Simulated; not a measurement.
rock salt PbS, (001) cell, strained to PbS -2.0% (held in plane at the lattice of PbS strained by -2 %): strain -1.98 and -1.98 % in plane, +0.53 % along the normal after relaxing.

```yaml
crystal:
  lattice:
    - [4.16441, 0.00000, 0.00000]
    - [0.00000, 4.16441, 0.00000]
    - [0.00000, 0.00000, 6.04019]
  atoms:
    - { symbol: Pb, position: [0.00000, 0.00000, 0.00000] }
    - { symbol: S, position: [0.50000, 0.50000, 0.00000] }
    - { symbol: Pb, position: [0.50000, 0.50000, 0.50000] }
    - { symbol: S, position: [0.00000, 0.00000, 0.50000] }
```

Methods: PBE (plane waves to 420 eV, PAW); HSE06 (plane waves to 420 eV, PAW). Geometries and values that name no level are of the first. Spin–orbit coupling is left out; with elements this heavy it can move edges by tenths of an eV. Its k-point mesh 8×8×5, Fermi–Dirac width 0.01 eV. HSE06 ran on meshes of its own (5×5×3); its edges and gaps are taken over the mesh and over extra points off it, mostly where PBE has its edges.

All levels ran on one geometry.

```
level   mesh  gap (eV)  valence edge over the mean potential (eV)  conduction edge (eV)
-----  -----  --------  -----------------------------------------  --------------------
PBE    8×8×5      0.35                                       4.01                  4.36
HSE06  5×5×3         …                                          …                     …
```

### Question
Fill in the missing entries.

### Answer

- HSE06, gap (eV): 0.77
- HSE06, valence edge over the mean potential (eV): 3.73
- HSE06, conduction edge (eV): 4.50
